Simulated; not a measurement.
Step 3 of the relaxation of O interstitial in alpha Ga2O3, charge −1: positions (Å) and forces (eV/Å). Calculation: PBE, PAW (plane waves to 420 eV). 2×2×2 Γ-centred k-points, spin-polarised from a moment of 1 μB. The relaxation began from the geometry relaxed at the charge before, with small random moves. Other starts of this defect can end lower.

```
121
Lattice="10.1157 0.0000 0.0000 -5.0578 8.7604 0.0000 0.0000 0.0000 13.6234" Properties=species:S:1:pos:R:3:forces:R:3 pbc="T T T"
Ga     0.1168    -0.0056     1.7162   -0.1211   -0.0500    0.3576
Ga    -0.0222     0.0148     4.7529    0.0549   -0.0157    0.1219
Ga    -0.0089     0.0187     8.7859    0.1527    0.2528    0.0805
Ga     0.0066    -0.0501    11.7733    0.3420    0.4181   -0.2736
Ga    -0.0030     2.9759     0.3133    0.0828   -0.1967   -0.1205
Ga     0.0020     2.9177     4.2318    0.0457    0.0562   -0.0870
Ga     0.0015     2.9216     7.0984   -0.0829   -0.0689    0.1223
Ga    -0.0246     2.9509    11.0303    0.0598   -0.2909   -0.0883
Ga     2.5282     1.4857     2.5638   -0.1938   -0.0238   -0.1305
Ga     2.5233     1.4835     6.5701   -0.0506   -0.0420   -0.1457
Ga     2.5231     1.3600     9.5846   -0.2778    0.3055   -0.3901
Ga     2.5683     1.4294    13.2104   -0.4976   -0.0669    0.1654
O     -0.8059     1.3540     3.4787    0.0027   -0.0921   -0.0273
O     -1.7765     3.0870    10.1954   -0.1329   -0.0900   -0.0839
O     -0.7802     1.6167    12.4302   -0.0042   -0.0353    0.1338
O     -1.5416     2.9494     5.6841    0.0037   -0.0114   -0.0153
O      1.5280    -0.0247     3.3308    0.0470    0.0275    0.1653
O      0.6698     1.5285     9.9445   -0.2196   -0.0466   -0.0827
O      0.7731     1.5797     5.6630    0.0061    0.0083   -0.0242
O     -0.7851     4.2830    12.4716    0.0660    0.0447    0.0760
O      1.7905     0.1265     7.9909    0.0369   -0.0430   -0.1693
O      0.8988     1.6819     1.3857    0.0786    0.0308    0.0258
O      1.5226     2.9327    12.5119   -0.0081    0.1892   -0.0931
O      0.7485     4.2694     5.6428    0.0126    0.0045    0.0287
O      3.3125     0.1404     1.1046    0.2663   -0.0193    0.2949
O      1.7585     2.8328     7.8525    0.1811    0.0034   -0.0817
O      3.6959    -0.0914    10.0548    0.0132    0.2183   -0.0795
O      1.7870     3.0873     3.4337    0.0682    0.0538    0.1392
O      4.0891     1.4856     7.8848   -0.1379    0.0919    0.0648
O      3.2856     2.7771     1.1170    0.0300    0.0299    0.0349
Ga    -2.5577     4.3438     1.9699   -0.0142    0.0595   -0.1415
Ga    -2.5260     4.3901     4.8394    0.0143   -0.0158   -0.0283
Ga    -2.5206     4.3729     8.7360    0.0366    0.1279    0.2802
Ga    -2.5547     4.4116    11.6487    0.0771    0.1006   -0.0004
Ga    -2.5319     7.2482     0.3617   -0.3866    0.3551   -0.1236
Ga    -2.5399     7.3148     4.2345   -0.0102   -0.0221   -0.1211
Ga    -2.5293     7.3190     7.0957   -0.0106   -0.0161    0.1173
Ga    -2.4814     7.2870    10.9514   -0.3011    0.2785    0.2061
Ga    -0.0022     5.8310     2.5782   -0.0285   -0.0232   -0.1136
Ga    -0.0031     5.8463     6.4860   -0.0159   -0.0183    0.0306
Ga     0.0448     5.8522     9.3557   -0.1123    0.0094    0.1681
Ga    -0.0185     5.8873    13.2940   -0.0468   -0.1692   -0.0716
O     -3.2904     5.6838     3.4308    0.0209    0.0008    0.1088
O     -4.2990     7.4198    10.2191   -0.2093   -0.1469   -0.2380
O     -3.3092     6.0526    12.4911   -0.0902   -0.2280   -0.0377
O     -4.0635     7.3254     5.6631   -0.0329   -0.0485   -0.0396
O     -0.9989     4.3713     3.3837   -0.0103   -0.0106    0.0511
O     -1.7383     5.6973    10.1968    0.0937    0.0989   -0.1156
O     -1.7648     5.9797     5.6650    0.0065    0.0302   -0.0023
O     -3.8296     8.6837    13.3941    0.0322   -0.4693   -0.0526
O     -0.7542     4.5170     7.9433    0.0210   -0.0067   -0.1183
O     -1.5409     5.8107     1.1272    0.0658    0.0024    0.1132
O     -1.0642     7.3556    12.4545    0.3085   -0.0813    0.0797
O     -1.7721     8.6440     5.6644    0.0203    0.0099   -0.0017
O      0.7618     4.5527     1.1254    0.0237    0.1319    0.0922
O     -0.7454     7.1570     7.8969    0.0133   -0.0139   -0.0983
O      1.0105     4.3886    10.2126    0.0523    0.1146   -0.0482
O     -0.7773     7.4292     3.3900    0.0083   -0.0124    0.0390
O      1.5469     5.8418     7.9306    0.0421   -0.0114   -0.0591
O      0.7421     7.1816     1.1035   -0.0142   -0.0146    0.0401
Ga     5.0551     0.0062     1.9577   -0.0525    0.0693   -0.1105
Ga     5.0459     0.0020     4.8350   -0.0034    0.0310   -0.0574
Ga     5.0615     0.0372     8.6456    0.1762   -0.2696    0.3009
Ga     5.1161    -0.0167    11.5940   -0.0060    0.0438   -0.0011
Ga     5.0486     2.8857     0.3172    0.1218   -0.0057   -0.1092
Ga     5.0619     2.9124     4.2357    0.0070   -0.0350   -0.1211
Ga     5.0628     2.9380     7.0913    0.0822    0.0439    0.0445
Ga     5.0774     2.9244    11.0335   -0.0018    0.0811    0.0555
Ga     7.6307     1.4325     2.5896   -0.0861    0.0356   -0.1921
Ga     7.6034     1.4585     6.4731    0.0226   -0.0002    0.1144
Ga     7.6015     1.4747     9.3762    0.0557   -0.0261    0.0562
Ga     7.5803     1.4780    13.3070    0.1774    0.0118   -0.1245
O      4.2917     1.3292     3.3858    0.0055    0.0149    0.0869
O      3.2970     3.0153    10.1997    0.0947   -0.0456    0.0805
O      4.3452     1.5774    12.4842    0.1272   -0.0195   -0.2005
O      3.5437     2.9197     5.6521    0.0231   -0.0084    0.0686
O      6.5854    -0.0124     3.3708   -0.0114    0.0253    0.0638
O      5.8573     1.3474    10.2132    0.0008   -0.0168   -0.1219
O      5.8462     1.5864     5.6397   -0.0328    0.0354    0.0280
O      4.2760     4.2243    12.4678   -0.0259    0.0341    0.0066
O      6.8240     0.1265     7.9253    0.0523    0.0149   -0.0576
O      6.0773     1.4393     1.1205    0.0031    0.0032    0.0415
O      6.6059     2.9409    12.4661   -0.1330   -0.0431    0.0434
O      5.8292     4.2590     5.6774   -0.0043   -0.0184   -0.0327
O      8.4068     0.1148     1.1092   -0.1290   -0.0286    0.0286
O      6.8136     2.7931     7.9363   -0.0574    0.0029   -0.0797
O      8.6008    -0.0015    10.1946    0.0150    0.0514    0.1206
O      6.8168     3.0392     3.3894    0.0203   -0.0130    0.0643
O      9.0860     1.4550     7.8957   -0.0819    0.0263   -0.1078
O      8.3405     2.7765     1.1043   -0.0341    0.0781    0.1391
Ga     2.5196     4.3769     1.9601   -0.0159   -0.0271   -0.1203
Ga     2.5243     4.3656     4.8545   -0.0157    0.0216   -0.0700
Ga     2.5278     4.3382     8.7280    0.0137    0.0201    0.2304
Ga     2.5150     4.3963    11.6422   -0.0674   -0.1925    0.0609
Ga     2.5073     7.2848     0.3048    0.1775    0.0774   -0.1405
Ga     2.5120     7.3015     4.2354   -0.0213   -0.0181   -0.0614
Ga     2.5469     7.2975     7.0953   -0.0359    0.0505    0.0940
Ga     2.5755     7.2894    11.0117   -0.1769   -0.0015    0.0834
Ga     5.0295     5.8590     2.6875    0.1528   -0.0244   -0.3766
Ga     5.0666     5.8614     6.4947    0.0344   -0.0124    0.0285
Ga     5.0491     5.8520     9.3643    0.1469   -0.0424    0.1994
Ga     5.0313     5.7781    13.3555    0.2343    0.1687    0.0563
O      1.7609     5.7177     3.3896    0.0022    0.0168    0.0635
O      0.8263     7.4173    10.2073    0.0371   -0.0535    0.0179
O      1.7418     5.9781    12.4784   -0.0155    0.0353    0.0026
O      0.9929     7.3045     5.6507   -0.0262   -0.0340    0.0253
O      4.0734     4.3727     3.3939   -0.0626   -0.0480    0.1027
O      3.3018     5.6799    10.2008   -0.0168    0.0411   -0.0018
O      3.2971     5.9509     5.6848   -0.0287    0.0319   -0.0183
O      1.7936     8.6307    12.4792   -0.1147   -0.0293   -0.0109
O      4.3071     4.5186     7.9526   -0.0405   -0.0135   -0.1084
O      3.4977     5.8225     1.1201   -0.0851   -0.0196    0.0631
O      4.0388     7.2515    12.4808    0.0175   -0.1712    0.0531
O      3.2839     8.6136     5.6707    0.0315   -0.0198   -0.0264
O      5.8243     4.4562     1.1039   -0.0552   -0.0724    0.0783
O      4.3038     7.1809     7.9362   -0.0772   -0.0853   -0.0799
O      6.0548     4.4132    10.2278   -0.0415   -0.0990   -0.1031
O      4.2508     7.4298     3.4366    0.0230    0.0647    0.0406
O      6.6028     5.8543     7.9440    0.0018   -0.0347   -0.1446
O      5.8142     6.9764     1.2756   -0.1299    0.0921    0.1172
O      1.9588     0.3707    11.5745    0.4509   -0.3470    0.0844
```

The cell's energy here lies 0.38 eV above the relaxed end, reached after 11 steps.
